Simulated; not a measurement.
Data:

```yaml
crystal:
  lattice:
    - [3.20471, 0.00000, 0.00000]
    - [-1.60235, 2.77536, 0.00000]
    - [1.60235, -0.92512, 2.61663]
  atoms:
    - { symbol: B, position: [0.00000, 0.00000, 0.00000] }
    - { symbol: P, position: [0.25000, 0.75000, 0.25000] }
```

Space group of this cell: F-43m, zinc blende. The cell is taken as given.

Level of theory: r2SCAN (plane waves, PAW).

The current runs along the normal of the first two printed vectors; no spin-orbit coupling. Scaled by the factor s: all lengths (ions clamped). Meshes 12×12×12 and 12×12 across the current in all rows; the gap is taken between the band edges found on the 12×12×12 mesh.

```
s     mean pressure (GPa)  band gap (eV)
----  -------------------  -------------
0.98                 12.1              ?
1.00                  0.5           1.41
1.02                 -8.6           1.49
```

**Question.** Take the slope of the band gap against ln s from the two given rows, extrapolate to s = 0.98, and say what the run there gives.

**Answer.** Slope = (1.49 − 1.41) / ln 1.02 = 4.04 eV. The line gives 1.41 + (4.04) × ln 0.98 = 1.33 eV. The run gives 1.32 eV, which agrees with the line within the rounding of the printed gaps.
